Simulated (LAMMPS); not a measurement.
Symmetric tilt boundaries about [001] in Cu (fcc) at 0 K, each the lowest of many starting structures.

All values are model results, not measurements: classical force field (static), pair style eam/alloy, file Cu_zhou.eam.alloy, run in LAMMPS.

```
rotation (°)      energy   Σ  excess volume  plane
------------  ----------  --  -------------  -----
22.6          0.806 J/m²  13         0.15 Å  (510)
28.1          0.831 J/m²  17         0.16 Å  (410)
36.9          0.832 J/m²   5         0.26 Å  (310)
53.1          0.873 J/m²   5         0.25 Å  (210)
67.4          0.738 J/m²  13         0.16 Å  (320)
73.7          0.639 J/m²  25         0.12 Å  (430)
```
